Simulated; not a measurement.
Quick settings and what they miss: Mo3Se4S2 (P-6m2, 9 atoms in the cell)

Self-consistent single point. The cell holds a slab of three layers (MoS2 between two MoSe2) with vacuum along the third axis, so the pressures are averages over slab and vacuum, not those of a bulk crystal.

```xyz
9
Lattice="3.2070 0.0000 0.0000 -1.6035 2.7773 0.0000 0.0000 0.0000 28.3077" Properties=species:S:1:pos:R:3 pbc="T T T"
Mo     0.0000     1.8515     7.6323
Mo     0.0000     1.8515    20.6753
Mo     1.6035     0.9258    14.1538
Se     1.6035     0.9258     5.9970
Se     1.6035     0.9258    22.3107
Se     1.6035     0.9258    19.0392
Se     1.6035     0.9258     9.2685
S      0.0000     1.8515    15.6485
S      0.0000     1.8515    12.6592
```

Method of the run: LDA (PW92), default PAW files made with PBE (plane waves).

Base settings: basis.ecutwfc = 30.9 Ry; kpoints.mp_grid.grid = 10 10 1; hamiltonian.xc = lda; hamiltonian.pseudopotentials = {kind: paw} (the program's default PAW files); scf.occupations.method = fermi_dirac; scf.occupations.width = 0.0015 Ry.

Tight run (finer mesh or higher cutoff; not a proven limit): basis.ecutwfc: 30.9 Ry → 43.4 Ry; kpoints.mp_grid.grid: 10 10 1 → 14 14 2; scf.convergence.dr2_threshold: default (1e-07 eV) → 1e-09 eV. It gave gap on the k-point mesh 0.69 eV; pressure 1.88 GPa; largest force (vector length) 0.718 eV/Å.

Quick runs, as changes from the base:
- A: the base itself
- B: basis.ecutwfc: 30.9 Ry → 24.6 Ry; kpoints.mp_grid.grid: 10 10 1 → 6 6 6; hamiltonian.xc: lda → pbesol; scf.occupations.method: fermi_dirac → cold; scf.occupations.width: 0.0015 Ry → 0.01 Ry; width narrowed by the program to 0.0835 eV [PBEsol]
- C: kpoints.mp_grid.grid: 10 10 1 → 4 4 4
- D: basis.ecutwfc: 30.9 Ry → 18.4 Ry; kpoints.mp_grid.grid: 10 10 1 → 1 1 1
- E: basis.ecutwfc: 30.9 Ry → 15.4 Ry; kpoints.mp_grid.grid: 10 10 1 → 2 2 2

Dashes: energy of B, another energy zero.

Gaps are read on each run's own mesh, which may miss the band edges.

† marks runs with another functional, U, potentials or spin treatment: their distance from the tight run is not a convergence error alone.

The count of work is k-points × plane waves × bands × iterations; it is no time. 

Pressures in the table are the program's without its Pulay estimate, at a fixed set of plane waves; the tight run's value above holds the estimate.

The starting cell comes from a database of computed structures (which also holds hypothetical and non-ambient phases and stackings), without a prior relaxation at this level. Its lattice was rescaled by a random factor within 2.5 % of one.

```tsv
run	energy less tight (meV/atom)	pressure less tight (GPa)	largest miss in a force vector (eV/Å)	gap on the mesh less tight (eV)	count of work / tight
A	0.8	-0.01	0.001	0.093	0.13
B†	–	1.47	0.295	-0.074	0.29
C	-20.1	-0.24	0.036	0.612	0.13
D	3514.5	-9.02	4.265	0.756	0.0069
E	2193.8	-52.86	0.531	0.381	0.016
```

Among the runs at the tight run's level, the energy misses run from 0.8 to 3514.5 meV/atom.

Left out of this page: 1 run of the series outside the window shown, repeating another row's setting, or not comparable.

Keys are those of the program.
